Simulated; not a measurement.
Start of a relaxation of (Na,Li)NbO3 alloy cell Li3NaNb4O12 (perovskite start), prepared with a machine-learned potential:

```xyz
20
Lattice="3.7868 3.7337 0.0239 -3.9924 3.9356 -0.1777 0.2022 -0.1501 7.8248" Properties=species:S:1:pos:R:3 pbc="T T T"
Li    -0.3605     0.2659    -0.4073
Li    -0.2417     0.2139     3.5844
Na    -0.3028     3.9770    -0.2525
Li    -0.3511     4.0577     3.5128
Nb     1.8791     1.8873     1.9063
Nb     1.9808     1.7285     5.7996
Nb    -2.0214     1.9763     1.8534
Nb    -1.8982     1.8625     5.6920
O      2.3993     2.2093     0.1120
O      1.6822     1.2457     4.0053
O     -2.2022     1.5128     0.0271
O     -1.3219     2.1929     3.9195
O     -1.4752     3.8156     1.6832
O     -2.1829     3.6679     6.2945
O      1.6153     3.7042     2.5380
O      2.5074     3.5723     5.5779
O      0.0726     1.3879     1.6421
O      0.1758     1.9605     6.3228
O     -0.0362     6.0264     2.4074
O      0.0796     5.0775     5.4267
```

All values below come from PBE (plane waves to 420 eV, PAW). Spin–orbit coupling is left out; the runs are not spin-polarised. Its k-point mesh 4×4×3, Fermi–Dirac width 0.01 eV.

Held fixed: nothing of the cell; free forces relaxed under 0.03 eV/Å.

Problem. What does it relax into, and how much energy is released?

Solution. The energy falls by 0.116 eV, and the end has space group P1.

```xyz
20
Lattice="3.7409 3.7447 -0.0010 -3.9377 3.9421 -0.1991 0.1973 -0.1997 7.7209" Properties=species:S:1:pos:R:3 pbc="T T T"
Li    -0.3289     0.3278    -0.3246
Li    -0.2022     0.2211     3.5457
Na    -0.2861     3.9994    -0.2843
Li    -0.3243     4.0409     3.4402
Nb     1.8466     1.8976     1.8822
Nb     1.9820     1.7196     5.7087
Nb    -1.9884     1.9866     1.8248
Nb    -1.8679     1.8486     5.6211
O      2.3682     2.2051     0.1049
O      1.6515     1.2180     3.9391
O     -2.1739     1.5149     0.0121
O     -1.2963     2.1485     3.8516
O     -1.4695     3.7847     1.6193
O     -2.1709     3.6182     6.1735
O      1.5245     3.6811     2.4463
O      2.4629     3.5240     5.4524
O      0.0710     1.3381     1.5922
O      0.1812     1.9162     6.2295
O     -0.0405     6.0345     2.3391
O      0.0838     5.0425     5.3149
```
